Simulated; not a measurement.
```xyz
16
Lattice="-0.0587 4.2492 4.2905 4.1551 0.0018 4.2336 4.2171 4.2508 -0.0569" Properties=species:S:1:pos:R:3 pbc="T T T"
W      0.1133    -0.1073     0.1328
V      2.0454     2.2702     0.1147
W      1.9665    -0.1065     1.9845
V      4.2462     2.2715     1.9455
V      0.0307     2.2698     2.0023
W      1.9682     4.1427     1.9845
V      1.9850     2.2703     4.4052
W      4.2701     4.1436     4.3664
N      2.0946     2.0226     2.1628
N      4.0898     4.3165     2.2106
N      4.1384     2.0239     4.1868
N      6.3637     4.3161     4.0831
N      2.1483     4.3144     4.1399
N      4.1401     6.2731     4.1868
N      4.0295     4.3166     6.5011
N      6.2514     6.2735     6.3964
```

The mixing enthalpy is taken against the end members in the rock salt type (which need not be the stable form of WN), relaxed in the same cell and mesh, with VN and WN held in the symmetric form, which may not be a minimum.

Calculation: PBE (plane waves to 420 eV, PAW). Spin–orbit coupling is left out; the runs are not spin-polarised; with elements this heavy it can move edges by tenths of an eV. Its k-point mesh 5×5×5, Fermi–Dirac width 0.05 eV.

Q: Give the composition and order of this alloy cell, and its volume, bond lengths and mixing enthalpy.

A: A 16-atom cell of (V,W)N started in the rock salt structure, site fractions V 0.500, W 0.500, short-range order -0.33 in the first shell of the mixed sites (0 is random, a negative value favours unlike neighbours), space group P1 at the end.
volume per atom: 9.60 Å³
N–W bonds: 2.143 Å on average, from 2.120 to 2.170 (24)
N–V bonds: 2.146 Å on average, from 2.064 to 2.259 (24)
mixing enthalpy per site of the mixed sublattice: -351 meV
departure of the mean lattice parameter from Vegard's line: +0.4 %
